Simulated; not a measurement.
Band offsets of KF less MgSe at a (001) junction, both in the rock salt type on the lattice of MgSe, plain interfaces, from a 6/6 superlattice relaxed at PBE. Every level ran on that geometry; hybrids on coarser meshes.

Levels used, each named beside its values: PBE (plane waves to 420 eV, PAW); r2SCAN (plane waves to 500 eV, PAW); HSE06 (plane waves to 420 eV, PAW); HSE06 with spin-orbit coupling (plane waves to 420 eV, PAW). Geometries and values that name no level are of the first. Values not marked SOC have no spin–orbit coupling; PBE gaps are too small against experiment. Its k-point mesh 6×6×1, Fermi–Dirac width 0.01 eV. HSE06 ran on meshes of its own (5×5×4, 4×4×1, 4×4×3); its edges and gaps are taken over the mesh and over extra points off it, mostly where PBE has its edges.

```csv
level,valence offset (eV),conduction offset (eV),alignment
PBE,-3.86,+0.19,type I
r2SCAN,-4.14,-0.12,type II
"HSE06 edges, PBE line-up",___,___,___
HSE06,___,___,–
HSE06+SOC,___,___,___
```

**Question.** Fill in the missing entries.

**Answer.** 
- HSE06 edges, PBE line-up, valence offset (eV): -4.86
- HSE06 edges, PBE line-up, conduction offset (eV): +0.31
- HSE06 edges, PBE line-up, alignment: type I
- HSE06, valence offset (eV): -4.90
- HSE06, conduction offset (eV): +0.28
- HSE06+SOC, valence offset (eV): -5.03
- HSE06+SOC, conduction offset (eV): +0.28
- HSE06+SOC, alignment: type I

Against the last row, PBE's valence offset differs by +1.17 eV and its conduction offset by -0.09 eV (PBE less that row).
